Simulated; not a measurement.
**Worked example: self-consistent single point of GaFe₃ (P6_3/mmc, 8 atoms in the cell) in the unnamed code**

Level of theory: PBEsol, PAW files made with PBE (plane waves; the unnamed code).

The input file:

Unnamed-code input:
```yaml
crystal:
  lattice:
    - [5.163690, 0.000000, 0.000000]
    - [-2.581845, 4.471887, 0.000000]
    - [0.000000, 0.000000, 4.218340]
  atoms:
    - { symbol: Ga, position: [0.333333, 0.666667, 0.750000] }
    - { symbol: Ga, position: [0.666667, 0.333333, 0.250000] }
    - { symbol: Fe, position: [0.840290, 0.159710, 0.750000], spin: 4.0 }
    - { symbol: Fe, position: [0.159710, 0.840290, 0.250000], spin: 4.0 }
    - { symbol: Fe, position: [0.680580, 0.840290, 0.250000], spin: 4.0 }
    - { symbol: Fe, position: [0.319420, 0.159710, 0.750000], spin: 4.0 }
    - { symbol: Fe, position: [0.840290, 0.680580, 0.750000], spin: 4.0 }
    - { symbol: Fe, position: [0.159710, 0.319420, 0.250000], spin: 4.0 }
kpoints:
  mp_grid: { grid: [5, 5, 6] }
hamiltonian:
  xc: pbesol
  pseudopotentials: { paw: { folder: ./paw }, kind: paw }
magnetization:
  spin_polarized: true
scf:
  occupations: { method: cold, width: 0.1 }
output:
  forces: true
  eigenvalues: true
  stress: true
```

Output, abridged:

```
WARN the atoms were moved onto the symmetric positions of the space group found under crystal.symmetry.tolerance 1.0e-5 (fractional …
WARN basis.ecutwfc = 420 eV, the default
WARN dft: RAYON_NUM_THREADS=1 ignored (pool sized by the plan → 1); use --threads N
Pseudopotentials: kind: paw
Pseudopotential: Ga, paw, valence charge 13
Pseudopotential: Fe, paw, valence charge 16
Crystal: 8 atoms, lattice volume = 97.408 Å³
Basis set: ecut = 420 eV, 1881 PW (Γ), exchange–correlation on 72×72×60 points (8 copies of the dense FFT grid, shifted against one another)
Bands: 88, of which v1, the nominal top of the filled ones, is band 61 counted from 1 (60 counted from 0)
Symmetry: 24 space group operations
Space group: P63/mmc (ITA 194), of the structure as read, at distance tolerance 4.6e-5 Å
Magnetic group: BNS 194.263 (UNI 1493), of the structure as read, at distance tolerance 4.6e-5 Å
k-points: 20 of 150
PAW frozen core: Ga, regenerated for the run's functional, and the local potential with it
PAW frozen core: Fe, regenerated for the run's functional, and the local potential with it
Initial density: superposition of atomic densities (chi_scale 0.1, normalization cell)
Starting moments: Σ|m| = 24 μB on 6 of 8 sites
Initial wavefunctions: pseudopotential atomic-orbital guess
Eigensolver: davidson
Functional: x = pbesol(κ = 0.804, μ = 0.12345679012345678), c = pbesol(β = 0.046)
SCF iter   1: F=—  HF=-34181.586593 eV  |F-HF|=—  |Δ(HF+E_count)|=         —  Δρ=1.76e-1 (↑1.76e-1 ↓9.82e-2)  dr2=7.17e0  dr2_m=1.59e1  M=13.663 μB ∫|m|=14.326 μB  β_m=0.30  ethr=3.10e-3  ⟨swp⟩=5.1  Hψ=12433  notcnv=0  defer=58
Mixer restart at iter 1: flushing history
all-band conjugate gradients solve this SCF's bands
preconditioner: auto → Kerker (q_TF=auto, 2.833 Å⁻¹)
spin=Collinear: Kerker preconditioning applied to the charge; magnetization (m = ρ↑ − ρ↓) channel mixes plain (no charge-response kernel on spin).
SCF iter   2: F=—  HF=-34177.931698 eV  |F-HF|=—  |Δ(HF+E_count)|=    3.65e0  Δρ=9.24e-2 (↑9.24e-2 ↓7.89e-2)  dr2=1.63e0  dr2_m=6.30e0  M=13.926 μB ∫|m|=14.717 μB  β_m=0.50  ethr=3.10e-3  ⟨swp⟩=2.8  Hψ=5576  notcnv=0  defer=523
   [... lines left out ...]
SCF iter  13: F=—  HF=-34180.448826 eV  |F-HF|=—  |Δ(HF+E_count)|=   5.51e-5  S|Δr|=    0.00e0  Δρ=1.58e-4 (↑1.58e-4 ↓2.89e-5)  dr2=1.48e-5  dr2_m=6.16e-6  M=13.503 μB ∫|m|=14.512 μB  β_m=0.79  ethr=8.80e-9  ⟨swp⟩=2.1  Hψ=4857  notcnv=0  defer=523
SCF iter  14: F=—  HF=-34180.448825 eV  |F-HF|=—  |Δ(HF+E_count)|=   1.21e-6  S|Δr|=    0.00e0  Δρ=4.96e-5 (↑4.77e-5 ↓4.96e-5)  dr2=6.70e-6  dr2_m=7.57e-8  M=13.504 μB ∫|m|=14.514 μB  β_m=0.65  ethr=8.80e-9  ⟨swp⟩=2.0  Hψ=5325  notcnv=0  defer=523
SCF iter  15: F=—  HF=-34180.448823 eV  |F-HF|=—  |Δ(HF+E_count)|=   1.70e-6  S|Δr|=    0.00e0  Δρ=1.08e-5 (↑7.07e-6 ↓1.08e-5)  dr2=1.69e-7  dr2_m=2.99e-8  M=13.504 μB ∫|m|=14.514 μB  β_m=0.82  ethr=5.49e-9  ⟨swp⟩=2.0  Hψ=3879  notcnv=0  defer=523
SCF iter  16: F=-34180.448823 eV  HF=-34180.448823 eV  |F-HF|=1.52e-8  |Δ(HF+E_count)|=   3.16e-9  S|Δr|=    0.00e0  Δρ=2.37e-6 (↑1.61e-6 ↓2.37e-6)  dr2=6.98e-9  dr2_m=8.88e-10  M=13.504 μB ∫|m|=14.514 μB  ethr=8.20e-11  ⟨swp⟩=9.9  Hψ=17773  notcnv=0
SCF 1 converged in 16 iterations: F = -34180.448823 eV  dr2 = 6.98e-9
Stability not checked (fill_not_monotonic)
SCF converged after 16 iterations
Magnetization: 13.5043 μB (67.7522 up, 54.2478 down)
Absolute magnetization: 14.5161 μB (∫|ρ↑−ρ↓|, with the PAW one-centre terms)
Spin contamination: 0.2649 ħ² per cell (⟨S²⟩ above its minimum at these occupations)
Per-site moments (μB) at R_I (Å): [(-0.10418199028317156, 1.065320299902924), (-0.1041819902831719, 1.065320299902924), (2.2973556944986826, 1.0205575330133154), (2.297355694498684, 1.0205575330133156), (2.2973556944986853, 1.0205575330133156), [...]
Free energy (F): -34180.448823 eV
Harris-Foulkes:  -34180.448823 eV  (|F-HF|=1.52e-8)
Internal energy: -34180.452005 eV  (E = F + TS)
E sigma→0 (E₀):  -34180.449884 eV
Entropy (-TS):   0.003182 eV (0.398 meV/atom)
Fermi energy:    16.742560 eV
--- Per-component energies (eV) ---
  E_band       = -1323.706531
  E_kinetic    = 2210.140745
  E_local      = -15327.381561  (includes V_loc(G=0)·N_el)
  E_nonlocal   = 1568.111047
  E_hartree    = 6976.715414
  E_xc         = -786.505465
  E_vxc        = -964.551125  (∫ρ·V_xc dr)
  E_paw        = -12011.015357  (= ΣΔE_a)
  E_vpaw       = -2763.461461  (= ΣTr[D̂ρ^β])
  E_aug_tail   = -0.006707  (compensation charges beyond the density's cutoff)
  E_ewald      = -16813.311291
  E_core_change = 2.801170  (= ΣΔE_core)
  E_smearing   = 0.003182  (= −TS)
  E_closure    = 0.000000  (closes the sum)
  Σ components = -34180.448823   (vs F -34180.448823, Δ=0.00e0)
--- Forces (eV/Å), atoms counted from 1 ---
  atom   1  Ga    -0.00000000    -0.00000000    -0.00000000
  atom   2  Ga     0.00000000     0.00000000     0.00000000
  atom   3  Fe     0.03862677    -0.02230118     0.00000000
  atom   4  Fe    -0.03862677     0.02230118    -0.00000000
  atom   5  Fe     0.03862677     0.02230118     0.00000000
  atom   6  Fe    -0.03862677    -0.02230118     0.00000000
   [... lines left out ...]
  max |Σ_I F_I| component: 2.78e-17 eV/Å
--- Stress (GPa, compression-positive) ---
       -7.496860       0.000000       0.000000
        0.000000      -7.496860       0.000000
        0.000000       0.000000      -9.139305
  P = ⅓ Tr σ = -8.0443 GPa (-80.443 kbar)
  The stress holds the Pulay correction. Without it, at fixed plane waves, as pw.x and ABINIT print it: P = -8.1727 GPa
--- Band table (eV; the first three rows and the last of 40) ---
  k-point 0 ↑: bands = ["-71.0837", "-71.0406", "-71.0406", "-71.0394", "-71.0189", "-71.0189", "-37.3755", "-37.3716", "-37.3716", "-37.3447", "-37.3447", "-37.3314", "-37.3191", "-37.2871", "-37.2363", "-37.2363", "-37.2064", "-37.1142", [...]
  k-point 1 ↑: bands = ["-71.0808", "-71.0424", "-71.0391", "-71.0391", "-71.0204", "-71.0204", "-37.3797", "-37.3797", "-37.3740", "-37.3529", "-37.3529", "-37.3442", "-37.2929", "-37.2817", "-37.2177", "-37.2177", "-37.2118", "-37.1143", [...]
  k-point 2 ↑: bands = ["-71.0727", "-71.0505", "-71.0352", "-71.0352", "-71.0244", "-71.0244", "-37.3893", "-37.3893", "-37.3710", "-37.3710", "-37.3696", "-37.3549", "-37.2670", "-37.2452", "-37.2267", "-37.1795", "-37.1795", "-37.1286", [...]
  k-point 19 ↓: bands = ["-68.4085", "-68.4085", "-68.3908", "-68.3908", "-68.3824", "-68.3824", "-34.7858", "-34.7858", "-34.7650", "-34.7650", "-34.7485", "-34.7485", "-34.6483", "-34.6483", "-34.6123", "-34.6123", "-34.5937", "-34.5937", [...]
```

The run converged in 16 iterations.

The starting cell comes from a database of computed structures (which also holds hypothetical and non-ambient phases and stackings), without a prior relaxation at this level. The magnetic order is the one reached from the typed start; others were not searched systematically. With a pressure of about -8 GPa the cell is away from its equilibrium volume at this level. The unnamed code's pressure includes its estimate of the finite-basis (Pulay) stress.
